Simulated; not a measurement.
Nb3Ir, element substitutions

Start from Nb3Ir in the A15 (Cr3Si type) structure (space group Pm-3n, No. 223; a = 5.112 Å).

Each row replaces one element on all its sites; cell and atoms are relaxed.

Method: PBEsol (plane waves to 420 eV, PAW, without spin-orbit coupling).

```
variant      density  shortest interatomic distance
-------  -----------  -----------------------------
base     11.71 g/cm³                        2.556 Å
Nb → Y    8.21 g/cm³                        2.852 Å
Nb → Mo            ?                              ?
Nb → V             ?                              ?
```

Problem. Complete the table.

Solution. 
- Nb → Mo, density: 13.22 g/cm³
- Nb → Mo, shortest interatomic distance: 2.470 Å
- Nb → V, density: 10.83 g/cm³
- Nb → V, shortest interatomic distance: 2.365 Å

No phonon test of stability was made. As relaxed here, Y3Ir is a hypothetical phase, not in the database extracts checked. For Mo3Ir in this form, whether it has been made was not checked. Seeded moments were not kept for Nb → V. All final runs are without spin polarisation. Y3Ir has a high density of states at the Fermi level and may be magnetic at this level.

The program is an electronic-structure code.
